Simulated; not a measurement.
## A constructed model of the (111) surface of fcc Al, a layer of W in place of the third plane (bottom of the slab: a bare face, its two planes held)

These are PBE (plane waves to 420 eV, PAW) values and carry that method's errors.

Slab: 6 atoms, 12.2 Å thick at the start with caps and adatoms (thin: gaps and levels are the slab's own); k 15x15x1, smearing 0.1 eV, dipole-corrected; 2 atoms held, the rest relaxed; symmetry of the start imposed; no spin, no spin-orbit, no U. In PBE it is, or lies within 0.01 eV a 1x1 cell of, the lowest of the 2 structures of its composition computed so far; larger cells were not tried.

work function of the top face: 3.89 eV
energy released by relaxation: 0.62 eV
cost: roughly 2.5 core-minutes
